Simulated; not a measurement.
Start of a relaxation of (ZnSe)3/(CdSe)7 wurtzite (11-20) superlattice on ZnSe (ZnSe held in this type, which need not be the stable form):

```xyz
40
Lattice="7.0103 0.0000 0.0000 0.0000 6.6466 0.0000 0.0000 0.0000 22.2417" Properties=species:S:1:pos:R:3 pbc="T T T"
Zn     0.0000     0.0000     0.0000
Se     0.0000     2.4991     0.0000
Zn     4.6735     3.3233     0.0000
Se     4.6735     5.8225     0.0000
Zn     3.5051     0.0000     2.0239
Se     3.5051     2.4991     2.0239
Zn     1.1684     3.3233     2.0239
Se     1.1684     5.8225     2.0239
Zn     0.0000     0.0000     4.0477
Se     0.0000     2.4991     4.0477
Zn     4.6735     3.3233     4.0477
Se     4.6735     5.8225     4.0477
Cd     3.5051     0.0000     6.2147
Se     3.5051     2.4991     6.2147
Cd     1.1684     3.3233     6.2147
Se     1.1684     5.8225     6.2147
Cd     0.0000     0.0000     8.5247
Se     0.0000     2.4991     8.5247
Cd     4.6735     3.3233     8.5247
Se     4.6735     5.8225     8.5247
Cd     3.5051     0.0000    10.8347
Se     3.5051     2.4991    10.8347
Cd     1.1684     3.3233    10.8347
Se     1.1684     5.8225    10.8347
Cd     0.0000     0.0000    13.1447
Se     0.0000     2.4991    13.1447
Cd     4.6735     3.3233    13.1447
Se     4.6735     5.8225    13.1447
Cd     3.5051     0.0000    15.4547
Se     3.5051     2.4991    15.4547
Cd     1.1684     3.3233    15.4547
Se     1.1684     5.8225    15.4547
Cd     0.0000     0.0000    17.7647
Se     0.0000     2.4991    17.7647
Cd     4.6735     3.3233    17.7647
Se     4.6735     5.8225    17.7647
Cd     3.5051     0.0000    20.0747
Se     3.5051     2.4991    20.0747
Cd     1.1684     3.3233    20.0747
Se     1.1684     5.8225    20.0747
```

These are PBE (plane waves to 420 eV, PAW) values and carry that method's errors. Scalar-relativistic, without spin–orbit coupling. Its k-point mesh 4×4×1, Fermi–Dirac width 0.01 eV.

Held fixed: cell quantities a, b, angles; free forces relaxed under 0.02 eV/Å.

What does it relax into, and how much energy is released?

The energy falls by 2.374 eV, and the end has space group Pmc2_1, which the start had and the run cannot lower.

```xyz
40
Lattice="7.0103 0.0000 0.0000 0.0000 6.6466 0.0000 0.0000 0.0000 22.7719" Properties=species:S:1:pos:R:3 pbc="T T T"
Zn    -0.0544    -0.0509     0.0662
Se     0.0220     2.4147     0.0814
Zn     4.7279     3.2724     0.0662
Se     4.6515     5.7380     0.0814
Zn     3.4722    -0.0493     2.0721
Se     3.5238     2.4282     2.0721
Zn     1.2013     3.2741     2.0721
Se     1.1497     5.7516     2.0721
Zn    -0.0544    -0.0509     4.0780
Se     0.0220     2.4147     4.0629
Zn     4.7279     3.2724     4.0780
Se     4.6515     5.7380     4.0629
Cd     3.4574    -0.0430     6.2808
Se     3.7608     2.5827     6.2556
Cd     1.2162     3.2803     6.2808
Se     0.9128     5.9060     6.2556
Cd    -0.1080    -0.0276     8.6435
Se     0.3015     2.5762     8.6914
Cd     4.7815     3.2957     8.6435
Se     4.3720     5.8995     8.6914
Cd     3.3735    -0.0096    11.0728
Se     3.8264     2.5846    11.0589
Cd     1.3000     3.3138    11.0728
Se     0.8472     5.9079    11.0589
Cd    -0.1297    -0.0193    13.4581
Se     0.3213     2.5778    13.4581
Cd     4.8032     3.3040    13.4581
Se     4.3522     5.9011    13.4581
Cd     3.3735    -0.0096    15.8434
Se     3.8264     2.5846    15.8573
Cd     1.3000     3.3138    15.8434
Se     0.8472     5.9079    15.8573
Cd    -0.1080    -0.0276    18.2727
Se     0.3015     2.5762    18.2247
Cd     4.7815     3.2957    18.2727
Se     4.3720     5.8995    18.2247
Cd     3.4574    -0.0430    20.6353
Se     3.7608     2.5827    20.6606
Cd     1.2162     3.2803    20.6353
Se     0.9128     5.9060    20.6606
```
